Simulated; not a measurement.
## Response to strain in InAs

The reference is InAs in the zinc blende structure (space group F-43m, No. 216; a = 6.1096 Å). Axes: x, y, z lie along the cube axes.

Strains are applied to the cell and any free atomic positions relax; under biaxial strain the out-of-plane vector relaxes too.

Method: r2SCAN, without spin-orbit coupling.

Candidates:
(a) biaxial strain −0.42 %, plane normal [111], relaxed out of plane
(b) biaxial strain −1.25 %, plane normal [111], relaxed out of plane
(c) biaxial strain −1.67 %, plane normal [111], relaxed out of plane

Notes on the quantities. energy relative to the base: free energy F.

Problem. Order them by energy relative to the base, highest first.

Solution. (c) biaxial strain −1.67 %, plane normal [111], relaxed out of plane (+6.2 meV/atom), (b) biaxial strain −1.25 %, plane normal [111], relaxed out of plane (+3.4 meV/atom), (a) biaxial strain −0.42 %, plane normal [111], relaxed out of plane (+0.4 meV/atom)

Whether these cells are dynamically stable was not tested.
